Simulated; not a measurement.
## F on the 1x1 (111) surface of fcc Pd, one in a 1x1 cell, started at the site 'bridge Pd-Pd (span 2.8 Å)'

Level of theory: PBE (plane waves to 420 eV, PAW).

Set-up: 5 atoms, 6.8 Å thick at the start under the adsorbate (thin: gaps and levels are the slab's own); mesh 12x12x1; 0.1 eV smearing; dipole correction on; 2 atoms held, the rest relaxed; held to the start's symmetry, so lower structures may exist; no spin, no spin-orbit, no U, no dispersion correction. At the end it is bonded to 2 Pd. In PBE it is, or lies within 0.03 eV of, the lowest of the starts that converged.

```yaml
adsorption energy against ½ F2(g): -1.52 eV
work_function_of_the_top_face: 8.38 eV
change_of_the_work_function: 3.14 eV
change_of_the_step_from_the_bottom_to_the_top_vacuum_level_against_the_clean_slab: 3.15 eV
energy_released_by_relaxation: 0.12 eV
height of the binding atom over the mean of the host atoms within 0.3 Å of the top one: 1.535 Å
shortest distance from the binding atom to each of the top three Pd layers: 2.08 Å (to two Pd), 3.81 Å, 6.14 Å
largest_move_of_a_host_atom: 0.39 Å (the whole top Pd layer slides sideways)
cost: around 90 core-seconds (rough)
```

A negative adsorption energy means that the adsorbate is more stable on the surface than in its reference.
